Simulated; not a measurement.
Start of a relaxation of fcc Pd (1 1 1) on zinc-blende CdTe (1 1 1) (film strained to the substrate, started from cuts of the bulks and a machine-learned relaxation; slabs Cd4Te4 and Pd12, which can lie off the formulas), prepared with a machine-learned potential:

```yaml
crystal:
  lattice:
    - [4.68105, 0.00000, 0.02766]
    - [-2.34052, 4.05391, -0.02366]
    - [1.51121, -1.07342, 24.29141]
  atoms:
    - { symbol: Cd, position: [0.41434, 0.55190, 0.04312] }
    - { symbol: Cd, position: [0.72150, 0.29628, 0.20952] }
    - { symbol: Cd, position: [0.02547, 0.00310, 0.37016] }
    - { symbol: Cd, position: [0.29478, 0.70976, 0.53391] }
    - { symbol: Te, position: [0.74618, 0.23941, 0.09234] }
    - { symbol: Te, position: [0.04622, 0.97355, 0.25047] }
    - { symbol: Te, position: [0.34953, 0.68106, 0.41096] }
    - { symbol: Te, position: [0.62110, 0.38434, 0.56399] }
    - { symbol: Pd, position: [0.23750, 0.07726, 0.65519] }
    - { symbol: Pd, position: [0.90756, 0.41430, 0.65775] }
    - { symbol: Pd, position: [0.57219, 0.74787, 0.65327] }
    - { symbol: Pd, position: [0.22045, 0.44272, 0.75448] }
    - { symbol: Pd, position: [0.88426, 0.77556, 0.75437] }
    - { symbol: Pd, position: [0.55100, 0.10751, 0.75430] }
    - { symbol: Pd, position: [0.18970, 0.80091, 0.85189] }
    - { symbol: Pd, position: [0.86130, 0.14081, 0.85156] }
    - { symbol: Pd, position: [0.52937, 0.47010, 0.85284] }
    - { symbol: Pd, position: [0.16962, 0.16306, 0.94696] }
    - { symbol: Pd, position: [0.84073, 0.50197, 0.95806] }
    - { symbol: Pd, position: [0.50761, 0.83736, 0.94559] }
```

Level of theory: PBE (plane waves to 420 eV, PAW). Spin–orbit coupling is left out; the runs are not spin-polarised. Its k-point mesh 8×8×1, Fermi–Dirac width 0.05 eV.

Held fixed: cell quantities a, b, gamma; free forces relaxed under 0.04 eV/Å.

Q: What does it relax into, and how much energy is released?

A: The energy falls by 0.156 eV, and the end has space group P1.

```yaml
crystal:
  lattice:
    - [4.68020, 0.00029, 0.09302]
    - [-2.33989, 4.05369, -0.07278]
    - [1.85017, -1.17192, 24.26546]
  atoms:
    - { symbol: Cd, position: [0.45459, 0.54701, 0.04816] }
    - { symbol: Cd, position: [0.72892, 0.27296, 0.20818] }
    - { symbol: Cd, position: [0.01099, 0.98981, 0.36602] }
    - { symbol: Cd, position: [0.29179, 0.70649, 0.52529] }
    - { symbol: Te, position: [0.77351, 0.22824, 0.08993] }
    - { symbol: Te, position: [0.04925, 0.95232, 0.24831] }
    - { symbol: Te, position: [0.33081, 0.66981, 0.40664] }
    - { symbol: Te, position: [0.61199, 0.38669, 0.56622] }
    - { symbol: Pd, position: [0.24673, 0.07804, 0.65833] }
    - { symbol: Pd, position: [0.92290, 0.41559, 0.65798] }
    - { symbol: Pd, position: [0.58557, 0.75439, 0.65851] }
    - { symbol: Pd, position: [0.21805, 0.44759, 0.75579] }
    - { symbol: Pd, position: [0.88739, 0.78204, 0.75583] }
    - { symbol: Pd, position: [0.55293, 0.11339, 0.75584] }
    - { symbol: Pd, position: [0.18692, 0.81262, 0.85274] }
    - { symbol: Pd, position: [0.85396, 0.14618, 0.85256] }
    - { symbol: Pd, position: [0.52044, 0.47961, 0.85320] }
    - { symbol: Pd, position: [0.15128, 0.17514, 0.95037] }
    - { symbol: Pd, position: [0.82453, 0.51198, 0.95057] }
    - { symbol: Pd, position: [0.48785, 0.84891, 0.95028] }
```
